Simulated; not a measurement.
Consider CsPbCl$_{3}$ in the cubic perovskite structure (space group Pm-3m, No. 221; a = 5.6188 Å).

It is then changed as follows: cell and atoms relaxed at a pressure of 1.8 GPa.

Levels (PAW): PBEsol (420 eV, spin-orbit coupling left out); r2SCAN (500 eV, no SOC); HSE06 (420 eV, scalar-relativistic without spin-orbit coupling).

One geometry, relaxed with PBEsol, under each level:

```csv
level,band gap,lowest conduction level above the VBM at special points,pressure
PBEsol,1.53 eV,R 1.53 eV; M 2.21 eV; X 2.79 eV; Γ 2.89 eV,1.80 GPa
r2SCAN,2.00 eV,R 2.00 eV; M 2.67 eV; X 3.26 eV; Γ 3.46 eV,2.80 GPa
HSE06,2.29 eV,R 2.29 eV; M 2.98 eV; X 3.59 eV; Γ 3.72 eV,–
```

Single points use the geometry relaxed with PBEsol. Their cutoffs differ, which shifts pressures a little. The hybrid gap comes from the SCF mesh plus the semilocal run's edge points and a few special points and is an upper bound. With Pb present, leaving out spin-orbit coupling can change the band edges. Load acts through the strain it causes; cell and atoms are relaxed under it. No phonon test of stability was made. Many cubic perovskites are stable only at high temperature; tilts and polar distortions were not tested. This is not the structure that CsPbCl3 has at room temperature and ambient pressure.
